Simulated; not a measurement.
InSe: Se vacancy, symmetric start

The reference is an 8-atom supercell of InSe in the beta-GaS type structure (space group P6_3/mmc, No. 194; a = 4.032 Å, c = 16.763 Å; layered, stacked along the Cartesian z axis) at its relaxed geometry.

The change: one Se atom is removed, atoms relaxed at fixed cell.

All numbers come from PBE-D3(BJ), no spin-orbit coupling, earlier PAW set. Settings: 7×7×7 k-points, 0.01 eV Fermi–Dirac smearing.

The pressure goes from zero to -0.7 GPa and the largest displacement of a host atom from its site in the perfect cell comes out as 0.51 Å.

Other magnetic orders, which the real material may have, were not ruled out. In so small a cell the defect repeats every few ångströms: this is an ordered compound, not a dilute defect. A case with no gap was solved on a k-mesh chosen for an insulator, which is coarse for it. The defect started on the symmetric site and kept its symmetry, so it may sit on a saddle. The defect cell is spin-polarised and ends with 0.5 μB, a fractional moment that hangs on the mesh and smearing. The D3 term's C6 switches between coordination references near this geometry, which can add small steps to energies.
